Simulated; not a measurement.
CsPbCl3, response to strain

Take CsPbCl₃ in the cubic perovskite structure (space group Pm-3m, No. 221; a = 5.521 Å) as the base. Axes: x, y, z lie along the cube axes.

Strains are applied to the cell and any free atomic positions relax; under biaxial strain the out-of-plane vector relaxes too.

Calculations: LDA (PAW; 420 eV plane waves; no spin-orbit coupling).

Notes on the quantities. pressure: mean of the normal stresses, compression positive; energy relative to the base: free energy F.

| variant | pressure | hole mass | energy relative to the base | volume per atom |
|---|---|---|---|---|
| base | 0.0 kbar | 0.14 mₑ (at R) | 0 meV/atom | 33.65 Å³ |
| biaxial strain +0.60 %, plane normal [001], relaxed out of plane | -3.0 kbar | – | +0.6 meV/atom | 34.01 Å³ |
| biaxial strain +1.20 %, plane normal [001], relaxed out of plane | [?] | 0.15 mₑ out of plane, 0.16 mₑ in plane (at R) | [?] | 34.37 Å³ |
| biaxial strain +1.80 %, plane normal [001], relaxed out of plane | -8.3 kbar | 0.15 mₑ out of plane, 0.17 mₑ in plane (at R) | +4.9 meV/atom | 34.73 Å³ |
| biaxial strain +2.40 %, plane normal [001], relaxed out of plane | -10.6 kbar | 0.15 mₑ out of plane, 0.18 mₑ in plane (at R) | +8.6 meV/atom | 35.09 Å³ |
| biaxial strain +3.00 %, plane normal [001], relaxed out of plane | [?] | 0.15 mₑ out of plane, 0.18 mₑ in plane (at R) | +13 meV/atom | 35.45 Å³ |

Task: Some entries are withheld; estimate them.

Result: 
- biaxial strain +1.20 %, plane normal [001], relaxed out of plane, pressure: -5.7 kbar
- biaxial strain +1.20 %, plane normal [001], relaxed out of plane, energy relative to the base: +2.2 meV/atom
- biaxial strain +3.00 %, plane normal [001], relaxed out of plane, pressure: -12.8 kbar

Spin-orbit coupling, missing from the scalar runs, can matter with Pb. The levels and masses belong to the bands next to the band gap. Masses are band curvatures over ±0.01 Å⁻¹ around the edge. Whether these cells are dynamically stable was not tested. Many cubic perovskites are stable only at high temperature; tilts and polar distortions were not tested. This is not the structure that CsPbCl3 has at room temperature and ambient pressure.
